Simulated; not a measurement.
**KMgF3 at 1230 K**

System: KMgF3 (cubic perovskite), cell K8Mg8F24, with the crystal as the starting point [in the run: it stayed crystalline; mean temperature 1297 K (target 1230 K); density 2.63 g/cm³, volume +20 % from the start crystal's; mean pressure -0.8 GPa against a target of 0].

Level of theory: PBE (plane waves, PAW).

| Quantity | Result |
|---|---|
| number of atoms | 40 |
| time step | 1.5 fs; target pressure 0 GPa |
| sampled time | 4.4 ps (NVE); in preparation the cell's shape was held |
| plane-wave cutoff | 420 eV |
| k-points | Γ only |
| Fermi-Dirac width | 0.106 eV |
| spin | not polarised; no spin-orbit coupling |

```json
{
 "mean_temperature": "1297 ± 3 K",
 "mean_pressure": "-0.79 ± 0.04 GPa",
 "volume_per_atom": "15.2 Å³",
 "density": "2.63 g/cm³",
 "first peak of g(F-F)": "2.97 Å, height 2.8",
 "Mg-F-Mg angle": "mean 163°, spread 9°, most frequent near 166°",
 "F-Mg-F angle": "mean 105°, spread 32°, most frequent near 88°",
 "state": "no diffusion is seen within 4.4 ps, and the crystal keeps its order",
 "mean vibrational (phonon) frequency": "6.7 THz",
 "list of vibrational (phonon) peaks (above a quarter of the tallest; of peaks within two resolution widths the taller alone)": "3.3, 5.4, 7.8, 8.9 THz (resolution 0.5 THz)",
 "Kohn-Sham gap at the supercell's Γ point, along the run": "mean 4.95 eV, spread 0.25, from 3.90 to 5.55 eV"
}
```

Preparation at the same level, by Langevin dynamics: warm 0.06 ps, from 2460 down to 1230 K; settle 0.98 ps at 1230 K, volume free; hold 0.19 ps at 1230 K. The cell wasn't fully relaxed to the target pressure: the run's mean is -0.8 GPa. A crystal that survives a few picoseconds in a small periodic cell needn't be the stable phase at this temperature. On the run's last frame a denser k-mesh moved the forces by 0.002 eV/Å rms, the static pressure by -0.02 GPa and the free energy by -2 meV/atom, which is about how far such values are converged in k-points (the cutoff wasn't tested). Warnings of the run: stress scf threshold loose, symmetry auto disabled.

The run lasts picoseconds, in a cell of about a nanometre.
